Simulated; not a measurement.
Start of a relaxation of (GaSb)6/(InSb)6 zinc blende (001) superlattice on GaSb:

```yaml
crystal:
  lattice:
    - [4.39963, 0.00000, 0.00000]
    - [0.00000, 4.39963, 0.00000]
    - [0.00000, 0.00000, 39.29122]
  atoms:
    - { symbol: Ga, position: [0.00000, 0.00000, 0.00000] }
    - { symbol: Sb, position: [0.50000, 0.00000, 0.03946] }
    - { symbol: Ga, position: [0.50000, 0.50000, 0.07891] }
    - { symbol: Sb, position: [0.00000, 0.50000, 0.11837] }
    - { symbol: Ga, position: [0.00000, 0.00000, 0.15782] }
    - { symbol: Sb, position: [0.50000, 0.00000, 0.19728] }
    - { symbol: Ga, position: [0.50000, 0.50000, 0.23674] }
    - { symbol: Sb, position: [0.00000, 0.50000, 0.27619] }
    - { symbol: Ga, position: [0.00000, 0.00000, 0.31565] }
    - { symbol: Sb, position: [0.50000, 0.00000, 0.35510] }
    - { symbol: Ga, position: [0.50000, 0.50000, 0.39456] }
    - { symbol: Sb, position: [0.00000, 0.50000, 0.43402] }
    - { symbol: In, position: [0.00000, 0.00000, 0.47789] }
    - { symbol: Sb, position: [0.50000, 0.00000, 0.52177] }
    - { symbol: In, position: [0.50000, 0.50000, 0.56565] }
    - { symbol: Sb, position: [0.00000, 0.50000, 0.60953] }
    - { symbol: In, position: [0.00000, 0.00000, 0.65340] }
    - { symbol: Sb, position: [0.50000, 0.00000, 0.69728] }
    - { symbol: In, position: [0.50000, 0.50000, 0.74116] }
    - { symbol: Sb, position: [0.00000, 0.50000, 0.78503] }
    - { symbol: In, position: [0.00000, 0.00000, 0.82891] }
    - { symbol: Sb, position: [0.50000, 0.00000, 0.87279] }
    - { symbol: In, position: [0.50000, 0.50000, 0.91667] }
    - { symbol: Sb, position: [0.00000, 0.50000, 0.96054] }
```

These are PBE (plane waves to 420 eV, PAW) values and carry that method's errors. Spin–orbit coupling is left out. Its k-point mesh 7×7×1, Fermi–Dirac width 0.01 eV.

Held fixed: cell quantities a, b, angles; free forces relaxed under 0.02 eV/Å.

Problem. What does it relax into, and how much energy is released?

Solution. The energy falls by 0.052 eV, and the end has space group P-4m2, which the start had and the run cannot lower.

```yaml
crystal:
  lattice:
    - [4.39963, 0.00000, 0.00000]
    - [0.00000, 4.39963, 0.00000]
    - [0.00000, 0.00000, 39.75178]
  atoms:
    - { symbol: Ga, position: [0.00000, 0.00000, 0.00225] }
    - { symbol: Sb, position: [0.50000, 0.00000, 0.04131] }
    - { symbol: Ga, position: [0.50000, 0.50000, 0.08031] }
    - { symbol: Sb, position: [0.00000, 0.50000, 0.11931] }
    - { symbol: Ga, position: [0.00000, 0.00000, 0.15829] }
    - { symbol: Sb, position: [0.50000, 0.00000, 0.19728] }
    - { symbol: Ga, position: [0.50000, 0.50000, 0.23626] }
    - { symbol: Sb, position: [0.00000, 0.50000, 0.27525] }
    - { symbol: Ga, position: [0.00000, 0.00000, 0.31425] }
    - { symbol: Sb, position: [0.50000, 0.00000, 0.35325] }
    - { symbol: Ga, position: [0.50000, 0.50000, 0.39231] }
    - { symbol: Sb, position: [0.00000, 0.50000, 0.43108] }
    - { symbol: In, position: [0.00000, 0.00000, 0.47565] }
    - { symbol: Sb, position: [0.50000, 0.00000, 0.51994] }
    - { symbol: In, position: [0.50000, 0.50000, 0.56427] }
    - { symbol: Sb, position: [0.00000, 0.50000, 0.60861] }
    - { symbol: In, position: [0.00000, 0.00000, 0.65294] }
    - { symbol: Sb, position: [0.50000, 0.00000, 0.69728] }
    - { symbol: In, position: [0.50000, 0.50000, 0.74162] }
    - { symbol: Sb, position: [0.00000, 0.50000, 0.78595] }
    - { symbol: In, position: [0.00000, 0.00000, 0.83029] }
    - { symbol: Sb, position: [0.50000, 0.00000, 0.87461] }
    - { symbol: In, position: [0.50000, 0.50000, 0.91891] }
    - { symbol: Sb, position: [0.00000, 0.50000, 0.96348] }
```
